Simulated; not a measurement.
# Y-slab (√7×√7) on MoSe2 (3×3), started at parallel, no shift (MoSe2 trigonal-prismatic (1H); layers strained to one cell); the local minimum reached from a spacing of 2.9 Å, and another start can end elsewhere

All values below come from PBE+D3(BJ) (plane waves to 420 eV, PAW). Spin–orbit coupling is left out; the runs are not spin-polarised. Its k-point mesh 4×4×1, Fermi–Dirac width 0.05 eV. A dipole correction is on. The cell was fixed, and the upper two Y layers could move only along the stacking axis.

| Item | Value |
|---|---|
| height from the topmost Se atom to the lowest Y atom (both layers are rippled) | 2.22 Å |
| step of the vacuum level across the stack (top less bottom) | -0.99 eV |
| in-plane strain of Y-slab against the same thin slab relaxed alone | +5.0 % |
| interaction energy of the frozen layers | -111.2 meV/Å² |
| interaction energy without the D3 term at this geometry | -68.9 meV/Å² |
| work functions of the lower and upper faces | 4.19 and 3.19 eV |
| estimate of the barrier from a rigid shift of the sheet's edges | withheld, since binding this strong or this close can mix the sheet's bands with the metal's |
| work function of the Y-slab alone, frozen as in the stack, at the face that meets MoSe2 | 3.22 eV |
| electron barrier by the Schottky–Mott rule, from the layers frozen as in the stack | -0.56 eV |

```xyz
55
Lattice="9.8468 0.0000 0.0000 -4.9234 8.5276 0.0000 0.0000 0.0000 32.6700" Properties=species:S:1:pos:R:3 pbc="T T T"
Se     1.6325     0.8976     9.2778
Se     0.0118     3.7542     9.2485
Se    -1.6781     6.6403     9.2485
Se     4.9442     0.9474     9.2111
Se     3.2717     3.7721     9.2111
Se     1.6663     6.6607     9.2485
Se     8.2532     0.9650     9.2778
Se     6.5543     3.8082     9.2111
Se     4.8845     6.6650     9.2778
Mo     0.0448     1.8770    10.9676
Mo    -1.6415     4.7253    10.8834
Mo    -3.3203     7.5503    10.9676
Mo     3.2913     1.8698    10.8916
Mo     1.6519     4.7433    10.8834
Mo    -0.0104     7.5866    10.8834
Mo     6.5819     1.9155    10.8916
Mo     4.8970     4.7424    10.8916
Mo     3.2755     7.6279    10.9676
Se     1.7355     0.8836    12.7473
Se     0.0118     3.8405    12.6558
Se    -1.6033     6.5971    12.6558
Se     4.9807     0.9455    12.5697
Se     3.2519     3.7415    12.5697
Se     1.5915     6.6176    12.6558
Se     8.2139     1.0612    12.7473
Se     6.5377     3.8407    12.5697
Se     4.8209     6.5828    12.7473
Y      0.4800     2.0571    14.9688
Y      0.0000     5.6851    15.0244
Y      3.9525     1.0368    15.1641
Y      3.8451     4.5863    15.1641
Y      2.9019     7.9147    14.9688
Y      6.9728     2.9045    15.1641
Y     -3.3819     7.0834    14.9688
Y      2.0702     0.4266    17.8519
Y      1.4537     4.0836    17.7390
Y      0.6601     7.7447    17.7390
Y      4.9234     2.8425    17.9195
Y      4.2577     6.5215    17.8519
Y      8.4423     1.5796    17.8519
Y     -2.1137     5.2269    17.7390
Y      0.7033     2.0304    20.5969
Y      0.0000     5.6851    20.5625
Y      4.2201     0.8122    20.6121
Y      3.5167     4.4668    20.6121
Y      2.8134     8.1215    20.5969
Y      7.0335     3.2486    20.6121
Y     -3.5167     6.9033    20.5969
Y      2.1100     0.4061    23.3075
Y      1.4067     4.0608    23.3064
Y      0.7033     7.7155    23.3064
Y      4.9234     2.8425    23.3250
Y      4.2201     6.4972    23.3075
Y      8.4402     1.6243    23.3075
Y     -2.1100     5.2790    23.3064
```
